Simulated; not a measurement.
**ZrO2 under a change: x(Hf) = 0.5, 12 atoms, I4_1/amd**

Consider ZrO2 in the fluorite structure (space group Fm-3m, No. 225; a = 5.064 Å).

The other end (x = 1) is HfO₂ in the fluorite structure (space group Fm-3m, No. 225): 10.69 Å³/atom, gap 3.69 eV; this end may not be an ambient phase.

Now apply this change: Hf replaces 50.0 % of the Zr, ordered in a cell of 12 atoms (starting symmetry I4_1/amd) and fully relaxed.

Calculations: unnamed code, PBEsol, PAW, cutoff 420 eV, scalar-relativistic without spin-orbit coupling. Settings: 9×9×9 k-points, 0.05 eV Fermi–Dirac smearing, for the changed cell.

The volume per atom falls by 0.06 Å³, from 10.82 Å³ to 10.76 Å³ and the density rises by 2.283 g/cm³, from 6.30 g/cm³ to 8.59 g/cm³. The shortest interatomic distance falls by 0.016 bohr to 4.128 bohr and the band gap goes up by 0.13 eV (3.33 eV → 3.46 eV). The gap character (in this cell's own zone, which can be folded) is direct at Γ and the valence-band top at Γ (three highest levels, from the VBM) comes out as 0.00, -0.23, -0.25 eV. The mixing energy comes out as 0 meV/atom and the deviation of the volume from the linear (Vegard-type) interpolation is 0.0 %. The bowing parameter b of this ordering, from Eg = [1−x] Eg[0] + x Eg[1] − b x [1−x], is 0.2 eV and the mean first-shell distances is Zr–O 2.192 Å (end compound 2.193 Å), Hf–O 2.185 Å (end compound 2.184 Å).

These are small ordered cells, not random alloys; other orderings at the same x differ. Spin-orbit coupling, missing from the scalar runs, can matter with Hf. Stability against distortions was not tested. This is not the structure that ZrO2 has at room temperature and ambient pressure. This is not the structure that HfO2 has at room temperature and ambient pressure. Labels are those of the standard path for the cell's own space group.
